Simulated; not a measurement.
## (Hf,Sn)O2: HfSnO$_{4}$

A 24-atom cell of (Hf,Sn)O2 started in the polar orthorhombic (Pca2_1) structure, site fractions Hf 0.500, Sn 0.500, short-range order 0.00 among the nearest mixed sites of the first mixed sublattice (0 is random, a negative value favours unlike neighbours), space group P-1 at the end.

Computed with PBE (plane waves to 420 eV, PAW). No spin–orbit coupling. Its k-point mesh 4×2×4, Fermi–Dirac width 0.01 eV.

```
Quantity                                                                                                                                                                                                                             Value
--------------------------------------------------------  --------------------------------------------------------------------------------------------------------------------------------------------------------------------------------
volume per atom                                                                                                                                                                                                                   12.45 Å³
O–Sn bonds (within 1.22 times the sum of covalent radii)                                                                                                                                      2.099 Å on average, from 2.042 to 2.159 (24)
Hf–O bonds (within 1.22 times the sum of covalent radii)                                                                                                                                      2.110 Å on average, from 2.035 to 2.196 (24)
check of the structure type                               not passed: over a tenth of the atoms count other neighbours than the ideal type within 1.2 times their shortest bond (scaled by covalent radii), so no mixing enthalpy is given
PBE gap over the mesh and listed points off it                                                                                                                                                                                     2.60 eV
```

```xyz
24
Lattice="5.8003 -0.0030 0.0033 -0.0049 9.7688 -0.0201 0.0028 -0.0106 5.2750" Properties=species:S:1:pos:R:3 pbc="T T T"
Sn     3.3554     3.6837     1.5764
Hf     3.3172     8.5374     1.5111
Hf     5.3801     3.6576     4.2149
Sn     5.3420     8.5113     4.1498
Hf     2.4727     1.2204     4.1913
Sn     2.4293     6.0895     4.1751
Hf     0.4293     1.2089     1.5516
Sn     0.4679     6.1083     1.5477
O      4.9542     4.7888     0.6591
O      4.9943     9.6232     0.6079
O      3.7164     4.7644     3.3053
O      3.7405     9.6408     3.2427
O      0.8435     0.0947     3.2809
O      0.8050     5.0088     3.2881
O      2.1030     0.1431     0.6559
O      2.0224     4.9590     0.6212
O      2.0586     2.3344     2.4619
O      2.0921     7.1891     2.4347
O      0.7961     2.2968    -0.1881
O      0.8718     7.2496    -0.1733
O      3.7003     2.5824    -0.1567
O      3.7404     7.4168    -0.2081
O      4.9568     2.5541     2.4834
O      4.9810     7.4304     2.4208
```
